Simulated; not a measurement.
```xyz
18
Lattice="4.2573 0.0000 0.0000 -2.1286 3.6869 0.0000 0.0000 0.0000 30.9445" Properties=species:S:1:pos:R:3 pbc="T T T"
Mg     0.0000     0.0000    -0.0064
Se     0.0000     0.0000     2.5965
Mg     0.0000     2.4579     3.4446
Se     0.0000     2.4579     6.0423
Mg     0.0000     0.0000     6.8763
Se     0.0000     0.0000     9.4745
Mg     0.0000     2.4579    10.3093
Se     0.0000     2.4579    12.9077
Mg     0.0000     0.0000    13.7428
Se     0.0000     0.0000    16.3413
Mg     0.0000     2.4579    17.1764
Se     0.0000     2.4579    19.7749
Mg     0.0000     0.0000    20.6098
Se     0.0000     0.0000    23.2081
Mg     0.0000     2.4579    24.0402
Se     0.0000     2.4579    26.6436
Mg     0.0000     4.9159    27.4896
Se     0.0000     4.9159    30.0926
```

The numbers are results of PBE (plane waves to 420 eV, PAW), not measurements. Spin–orbit coupling is left out; PBE gaps are too small against experiment. Its k-point mesh 9×9×2, Fermi–Dirac width 0.01 eV.

This stack holds a planar fault. Which, and at what energy?

1 × E fault in 2H of MgSe (in a parent form that need not be the stable one), layers chhhhhhcc; about 34 mJ/m² each.
